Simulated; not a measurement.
## Amorphous In₂₄O₃₇Ba

It comes from a melt-quench run on a machine-learned potential (CHGNet), relaxed afterwards by DFT. O atoms were pushed apart under 1.9 Å during the dynamics, to hinder bonds among them. The hot cell was widened where its pressure passed 15 GPa and brought back towards the set density. It is the lowest in DFT energy of 2 quenches. It is a model cell: composition and starting density were chosen by hand, and all elements were melted together. No dispersion term was used.

Methods: PBE, scalar-relativistic without spin-orbit coupling; r2SCAN, scalar-relativistic without spin-orbit coupling; HSE06, scalar-relativistic without spin-orbit coupling. Geometry, pressure, stress and energy are those of the PBE run. Its sampling: a 2×2×2 Γ-centred mesh; Fermi-Dirac width 0.02 eV; no spin polarisation. Other functionals are single points at the zone centre (r2SCAN at 500 eV; exact exchange cut at the cell's faces), also without spin polarisation. At PBE the levels at the filled edge of the gap are localised (band-tail or defect states).

```yaml
number_of_atoms_in_the_cell: 62
Density (held, not predicted): 6.49 g/cm^3
volume_per_atom: 14.38 Å^3
Pressure on a 2×2×2 Γ-centred mesh: -11.9 kbar
Largest force and stress component on that mesh (the relaxation ran on the zone centre alone): 0.13 eV/Å and 1.3 GPa
Energy relative to bixbyite In2O3 + rock-salt BaO (lowest mix at this level among the phases computed, not always the ambient ones): 0.138 eV/atom
Level gap on a 2×2×2 Γ-centred mesh (PBE): 0.54 eV
Level gap at the zone centre (PBE): 0.54 eV
Level gap at the zone centre (r2SCAN): 1.00 eV
Level gap at the zone centre (HSE06): 1.93 eV
```

Cut-offs for bonds: In-In 3.12 Å, In-O 2.84 Å, In-Ba 3.93 Å, O-O 1.58 Å, O-Ba 3.37 Å, Ba-Ba 4.73 Å. Two cations that share two anions don't count as bonded, nor two that share one unless they lie closer than In-In 3.04 Å, In-Ba 3.82 Å, Ba-Ba 4.60 Å.

| Quantity | Result |
|---|---|
| Mean coordination of In by anions | 5.58 (1 with 4, 9 with 5, 13 with 6, 1 with 7); 1 close contacts or bonds to cations besides |
| Mean coordination of O | 3.78 (10 with 3, 25 with 4, 2 with 5) |
| Mean coordination of Ba by anions | 6.00 (1 with 6); 1 close contacts or bonds to cations besides |
| Mean In-O bond | 2.226 Å (spread 0.130 Å, 134 counted) |
| Mean O-Ba bond | 2.797 Å (spread 0.207 Å, 6 counted) |

Its density started from a set value of 6.49 g/cm³. The quench (nominally 280 K/ps over its main leg) was far faster than any real one, so the model tends to hold more defects than a real film. One small periodic cell is one sample of the glass; other quenches scatter about these values. The volume was held where the preparation left it and the shape relaxed, at a PBE pressure of -1.2 GPa (tension). Stress components on the final sampling reach 1.3 GPa. On a 2×2×2 Γ-centred mesh force components of up to 0.13 eV/Å stay, since the relaxation ran on the zone centre alone.
